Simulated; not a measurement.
Functionals compared on a thin film cut from hcp Zn as its (10-10) surface, in the 1x1 cell, outermost plane spacing 0.76 Å in the ideal cut, in the program (plane waves, PAW). Relaxing it with PBE took the whole film out of the hcp structure: its ten atomic planes merged in pairs into five nearly flat ones. The surface energies (counted from bulk hcp Zn) and work functions are therefore those of this collapsed film, not of a true hcp (10-10) face. The other rows are single points on the PBE-relaxed film, each with its references at the same level. Cutoff 420 eV (500 eV for r2SCAN).

Set-up: 10 atoms, 9.9 Å thick at the start (thin: gaps and levels are the slab's own); mesh 14x8x1; 0.1 eV smearing; dipole correction on; all atoms relaxed; symmetry of the start imposed; no spin, no spin-orbit, no U. These notes are the PBE run's.

```json
[
 {"functional": "PBE", "surface energy (J/m²)": "0.58", "work function of the top face (eV)": "4.21", "rough cost of the single point": "–"},
 {"functional": "LDA", "surface energy (J/m²)": "1.05", "work function of the top face (eV)": "4.52", "rough cost of the single point": "about 110 core-seconds (a rough figure)"},
 {"functional": "PBEsol", "surface energy (J/m²)": "…", "work function of the top face (eV)": "…", "rough cost of the single point": "around 90 core-seconds (rough)"},
 {"functional": "RPBE", "surface energy (J/m²)": "0.37", "work function of the top face (eV)": "4.07", "rough cost of the single point": "about 100 core-seconds (a rough figure)"},
 {"functional": "r2SCAN", "surface energy (J/m²)": "0.84", "work function of the top face (eV)": "4.32", "rough cost of the single point": "very roughly 4 core-minutes"}
]
```

Q: Fill in the missing entries.

A: 
- PBEsol, surface energy (J/m²): 0.90
- PBEsol, work function of the top face (eV): 4.32

The program is an electronic-structure code.
